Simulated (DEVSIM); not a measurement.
System: In0.49Ga0.51P p-n junction from an implanted or diffused profile, at 300 K.

| layer (left to right) | material | thickness (μm) | Nd (cm⁻³) | τn (s) | τp (s) |
|---|---|---|---|---|---|
| 1 | In0.49Ga0.51P | 75.0 | 3e15 | 4.1e-10 | 4.1e-10 |

Added acceptor profile: 5.9e17 cm⁻³ × exp(−(x − 0.024 μm)²/(2·(0.029 μm)²)). Left contact: ohmic. Right contact: ohmic. Voltage is applied to the left contact. Recombination: SRH at mid-gap, radiative. Mobility is μmin + (μ − μmin)/(1 + (N/Nref)^α).

This is a model device: material constants are rounded textbook-type values typed into the input, and sizes, dopings and lifetimes were drawn at random. Values at 300 K.

```csv
parameter,In0.49Ga0.51P
gap (eV),1.89
affinity (eV),4
permittivity,11.8
Nc (cm⁻³),9e17
Nv (cm⁻³),1.3e19
μn (cm²/Vs),1500
μp (cm²/Vs),80
"μn,min",400
"μp,min",15
"Nref,n",2e16
"Nref,p",1.5e17
αn,0.7
αp,0.8
B (cm³/s),1e-10
```

Model (solved in DEVSIM): 1D drift-diffusion, Boltzmann statistics, complete ionisation; no tunnelling, impact ionisation, image-force lowering or self-heating.

Task: Give the small-signal capacitance in reverse bias (quasi-static).

Result: 
```json
[
 {"V (V)": "-0.04", "C (nF/cm²)": "12.4"},
 {"V (V)": "-0.1", "C (nF/cm²)": "12.1"},
 {"V (V)": "-0.2", "C (nF/cm²)": "11.8"},
 {"V (V)": "-0.3", "C (nF/cm²)": "11.5"},
 {"V (V)": "-0.4", "C (nF/cm²)": "11.2"},
 {"V (V)": "-0.6", "C (nF/cm²)": "10.6"},
 {"V (V)": "-0.8", "C (nF/cm²)": "10.2"},
 {"V (V)": "-1", "C (nF/cm²)": "9.78"},
 {"V (V)": "-1.3", "C (nF/cm²)": "9.25"},
 {"V (V)": "-1.6", "C (nF/cm²)": "8.80"},
 {"V (V)": "-2", "C (nF/cm²)": "8.30"}
]
```
